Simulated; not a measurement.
The parent structure is NbN in the rock salt structure (space group Fm-3m, No. 225; a = 4.4112 Å). Axes: x, y, z lie along the cube axes.

Method: plane-wave PAW DFT at the r2SCAN level (unnamed code 500 eV), no spin-orbit coupling.

Before the change:

```
Quantity                         Value
-----------------------------  -------
Shortest interatomic distance  2.206 Å
```

Now apply this change: a free-standing slab of 7 layers (14 atoms, 2 a layer) is cut normal to the z axis, with 15 Å of vacuum and the in-plane cell held at bulk.

### Question
How does this affect the change of the spacing d12 from its bulk value of 2.206 Å?

### Answer
The change of the spacing d12 from its bulk value of 2.206 Å is -0.2 %.

### Question
What does the calculation give for the excess energy per area of both faces after the change?

### Answer
The excess energy per area of both faces (slab less bulk energy over the cell's area: twice a surface energy) comes out as 2.2 J/m² (uncertain by up to 0.2 J/m²).

### Question
What does the calculation give for the shortest interatomic distance after the change?

### Answer
The shortest interatomic distance falls by 0.0941 Å, from 2.206 Å to 2.111 Å.

The excess energy carries the mismatch between the slab's and the bulk's meshes. Stability against distortions was not tested. All final runs are without spin polarisation.
